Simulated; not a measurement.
Base system: CaMg2Bi2 (space group P-3m1, No. 164; a = 4.735 Å, c = 7.598 Å).

One thing is altered: Be takes the place of Mg on all its sites; the structure is relaxed again.

Levels (PAW): PBEsol (420 eV, no SOC); PBEsol+SOC (420 eV, noncollinear with spin-orbit coupling).

The geometry is relaxed with PBEsol.

PBEsol band gap: 0.09 eV
PBEsol pressure: 0.0 GPa

Predict the band gap and pressure from PBEsol+SOC.

The band gap goes from 0.09 eV to zero; the pressure goes from zero to -0.2 GPa.

Single points use the geometry relaxed with PBEsol. Differences between runs with and without spin-orbit coupling are approximate. With Bi present, leaving out spin-orbit coupling can change the band edges. No phonon test of stability was made. As relaxed here, CaBe2Bi2 is a hypothetical phase, not in the database extracts checked.
